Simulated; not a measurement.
Defect: interstitial Cu in CaS (Fm-3m), charge state +1. The step: Cu moves alone to another site; the atom moves 2.85 Å along (0.50, 0.00, 0.00) of the unit cell; the moving atom starts with neighbours 4 Ca at 2.75; 4 S at 2.36 Å and ends with 4 Ca at 2.75; 4 S at 2.36 Å. DFT values are from the program (plane-wave PAW, 420 eV unless said) in a cell of 64 host sites, spin-restricted, static, with no finite-size correction. The charge state is imposed; whether it is stable for some Fermi level was not computed. Sites that were not tried may lie lower. For the PBE band: the program found a first-order saddle point.

```json
[
 {"Level": "CHGNet universal potential (has no charge state), its own band", "Forward barrier (eV)": "0.59", "Cost of the band or of the saddle's single point": "-"},
 {"Level": "PBE, the Γ point alone, band relaxed", "Forward barrier (eV)": "0.92", "Cost of the band or of the saddle's single point": "about 40 core-minutes (a rough figure)"},
 {"Level": "PBE, a 2×2×2 k-point mesh shifted by half a step, same geometries", "Forward barrier (eV)": "0.94", "Cost of the band or of the saddle's single point": "about 6 core-minutes (a rough figure)"},
 {"Level": "r2SCAN at 500 eV, the Γ point alone, same geometries", "Forward barrier (eV)": "___", "Cost of the band or of the saddle's single point": "roughly 2.6 core-minutes"}
]
```

Task: Some entries are withheld; supply them.

Result: 
- r2SCAN at 500 eV, the Γ point alone, same geometries, Forward barrier (eV): 0.96

The program is a quantum-chemistry and plane-wave code.
